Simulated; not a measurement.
How far PBE and r2SCAN part for Ca, isotropic strain +2.80 %

Consider Ca in the fcc (Cu type) structure (space group Fm-3m, No. 225; a = 5.527 Å; relaxed with 0.1 eV smearing).

(Cell as relaxed with PBE.)

Levels (PAW): PBE (420 eV, spin-orbit coupling left out); r2SCAN (500 eV, without spin-orbit coupling).

Each level relaxes its own structure.

| base | PBE | r2SCAN |
|---|---|---|
| volume per atom | 42.20 Å³ | 43.17 Å³ |
| lattice parameter a | 5.527 Å | 5.568 Å |
| band gap | zero | zero |

The change: an isotropic linear strain of +2.80 %, atoms relaxed at fixed cell.

| quantity | PBE | r2SCAN |
|---|---|---|
| energy relative to the base (free energy F) | +15 meV/atom | +16 meV/atom |
| pressure | -1.2 GPa | -1.3 GPa |
| band gap | zero | zero |

PBE's energy relative to the base lies 1.1 meV/atom below r2SCAN's; the two agree on the band gap. Neither level is exact; r2SCAN is the comparison here, not a measurement.

No phonon test of stability was made.
